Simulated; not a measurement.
Antifluorite Rb2S was calculated with r²SCAN (PAW).

Settings: plane-wave cutoff 560 eV, 8×8×8 k mesh, Fermi–Dirac smearing 0.01 eV, scalar-relativistic PAW data made under PBE.

Cell (relaxed at this level):

```
CELL_PARAMETERS angstrom
      0.00000     3.88508     3.88508
      3.88508     0.00000     3.88508
      3.88508     3.88508     0.00000
ATOMIC_POSITIONS crystal
  Rb 0.25000 0.25000 0.25000
  Rb 0.75000 0.75000 0.75000
  S  0.00000 0.00000 0.00000
```

Give the computed bulk modulus B0, band gap, smallest direct gap on the k points sampled and pressure derivative B′ of the bulk modulus.


- bulk modulus B0 = 17.5 GPa
- band gap = 2.36 eV
- smallest direct gap on the k points sampled = 2.73 eV
- pressure derivative B′ of the bulk modulus = 4.5

Spin–orbit coupling is not included.
